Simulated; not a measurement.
Surface energy of the (211) surface of bcc Nb in its 1x1 cell, outermost plane spacing 1.35 Å in the ideal cut, worked from total energies, which count from the potentials' own zero.

Computed with PBE (plane waves to 420 eV, PAW).

Model: 9-atom slab, 10.8 Å thick at the start, 13x8x1 mesh, Fermi-Dirac 0.1 eV, dipole correction, all atoms relaxed; symmetry of the start imposed; no spin, no spin-orbit, no U.

| quantity | value |
|---|---|
| slab, Nb9 | -40966.6115 eV |
| bulk cell, Nb, on the slab's in-plane mesh | -4552.2848 eV |
| area of one face | 13.426 Å² |

Q: What surface energy follows, as the mean over the slab's two faces?

A: the slab holds N = 9 bulk cells, so E(slab) − N·E(bulk) = 3.951 eV. Divided by 2A = 26.85 Å² this is 147.2 meV/Å², and with 1 eV/Å² = 16.02 J/m², γ = 2.36 J/m².
